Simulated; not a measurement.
Cost and result by functional for the ionisation potential of the (10-11) surface of corundum in its 1x1 cell (cut with top plane Al, bottom plane Al), relaxed from an ideal cut (the real face may reconstruct), outermost plane spacing 0.41 Å in the ideal cut (one of several cuts of this face), with 1.33 Al a cell over the bulk's ratio (in the relaxation 2 Al–O bonds broke), in the program (plane waves, PAW). Single points on the PBE structure, on one kind of machine; costs are rough ratios of the slab run's core time (references not counted) to the cheapest single point. r2SCAN's cost holds its higher cutoff (500 against 420 eV). The ionisation potential here runs from the bulk's valence band edge, lined up with the slab, to the vacuum level. The surplus Al leaves filled surface states above that edge, so the slab's highest electrons are bound less strongly than the values say. Differences are taken against HSE06 for comparison alone: no measured value is at hand, so the table doesn't rank accuracy. HSE06 ran on a coarser k-mesh (4x4x1), which lowers its cost; the mesh's effect on its value wasn't tested apart.

Set-up: 28 atoms, Al12O16, 10.7 Å thick at the start; mesh 6x6x1; 0.025 eV smearing; dipole correction on; all atoms relaxed; symmetry of the start imposed; no spin, no spin-orbit, no U. These notes are the PBE run's.

```csv
functional,relative cost,ionisation potential (eV),less HSE06 (eV)
LDA,1,7.44,-0.89
PBEsol,1,7.25,-1.08
RPBE,1,7.16,-1.18
r2SCAN,2,7.66,-0.67
HSE06,10,8.33,0.00
PBE (the relaxed run's value),–,7.23,-1.11
```

The values span 1.18 eV, while the single points' costs differ by a factor of roughly 10. Differences are of unrounded values.

The program is a quantum-chemistry and plane-wave code.
